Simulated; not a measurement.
A periodic model of amorphous indium oxide (In28O42):

```xyz
70
Lattice="9.8798 -0.1094 0.4490 -0.1094 10.5832 -0.1035 0.4490 -0.1035 9.9834" Properties=species:S:1:pos:R:3 pbc="T T T"
In     5.1566     0.9366     1.2803
In     3.6225     8.7416     3.4054
In     6.8456    -0.0235     7.5718
In     6.3567     6.8071     4.2453
In     4.2235     8.3119     7.3052
In     7.7413     3.3411     2.3173
In     0.9887     4.4669     3.0658
In     6.3609     3.3859     9.2706
In     1.4528     0.7919     1.7865
In     8.0358     7.2445     7.5654
In     8.4331     4.2966     6.3023
In     6.7658     9.9685     3.5014
In     1.7689     3.0215     6.3251
In     4.8613     1.0984     5.2684
In     5.4279     7.6144     0.3728
In     0.3149     8.5019     3.7683
In     4.7400     4.9794     2.2830
In     4.9141     4.5752     6.3578
In     3.7273     1.2741     8.5007
In     8.2626     9.5711     0.3138
In     9.8715     1.6307     8.9587
In     1.6077     6.6541     6.3127
In     3.2788     4.6734     9.7087
In     1.7297     8.2235     0.0079
In     9.9728     4.7048     9.5996
In     9.1054     1.5520     4.7460
In     8.7490     6.6098     2.0997
In     0.9014     9.7962     6.4990
O      5.7265     3.0060     1.5893
O      2.0425     8.4779     7.7632
O      2.2436     8.3667     4.9597
O      6.0327     1.1803     9.1400
O      3.7914     2.7846     5.7140
O      6.9702     5.5394     2.5026
O      5.4057     5.3079    10.0567
O      9.5368     2.4081     6.7577
O      5.3786     8.6472     4.6752
O      4.6949     0.2666     3.3374
O      1.8086     6.0905     9.5067
O      8.0189     8.2189     3.5373
O      1.4889     3.3920     8.4848
O      7.9067     1.2099     2.9815
O      9.7090     7.8822     6.4357
O      3.1480     1.0710     0.5835
O      6.6192     3.5945     7.1551
O      8.6844     3.6679     4.3003
O      1.8501     1.0079     7.3782
O      1.4027     4.7932     5.2358
O      9.4366     5.5467     7.7796
O      9.8720     0.5378     0.6958
O      8.4525     3.1038     9.7676
O      0.1369    10.4398     4.6005
O      4.6319     7.2561     2.2882
O      3.6858     6.2318     6.9831
O      7.1614     6.0514     6.0508
O      4.1859     8.3889     9.5028
O      7.8821     7.4121     9.7312
O      8.7629    10.3271     8.2681
O      9.6525     8.2522     1.1334
O      9.4518     4.5185     1.7168
O      6.3325     8.5111     7.6397
O      6.3408     9.7564     1.2723
O      1.0610     2.2547     3.1976
O      6.9596     0.6774     5.5498
O      4.5540    -0.0597     7.0371
O      4.9298     5.2212     4.3656
O      4.2713     3.3291     8.4805
O      1.8918     9.3295     2.1672
O      0.4410     6.5575     3.0495
O      2.7495     4.4388     1.8219
```

Level of theory: PBE, scalar-relativistic without spin-orbit coupling (plane waves to 420 eV, PAW).

It comes from a melt-quench run on a machine-learned potential (CHGNet), relaxed afterwards by DFT. O atoms were pushed apart under 1.9 Å during the dynamics, to hinder bonds among them. The hot cell started wider than the set density and was brought back towards it in steps. It is the lowest in DFT energy of 2 quenches. It is a model cell: composition and starting density were chosen by hand, and all elements were melted together. No dispersion term was used. Its density started from a set value of 6.20 and ended at 6.20 g/cm³. Cooling (nominally 350 K/ps over its main leg) ran many orders faster than in experiment, which tends to leave more defects and strain. One small periodic cell is one sample of the glass; other quenches scatter about these values. The volume was held where the preparation left it and the shape relaxed, at a PBE pressure of -2.2 GPa (tension). Stress components on the final sampling reach 2.3 GPa.

Neighbours within In-In 3.12 Å, In-O 2.70 Å, O-O 1.58 Å count as bonded. Two cations that share two anions don't count as bonded, nor two that share one unless they lie closer than In-In 3.04 Å.

Question: Give the coordination numbers, mean bond lengths and angles.

Answer: 
```
Quantity                                                           Value
---------------------------------  -------------------------------------
Mean coordination of In by anions  5.32 (2 with 4, 15 with 5, 11 with 6)
Mean coordination of O                       3.55 (19 with 3, 23 with 4)
Mean In-O bond                     2.211 Å (spread 0.114 Å, 149 counted)
Bond angle at In                               mean 104.9°, spread 28.2°
Bond angle at O                                mean 110.7°, spread 16.9°
```

Question: List the pairs of like atoms that count as bonded by the rules above.

Answer: There are none by these rules.
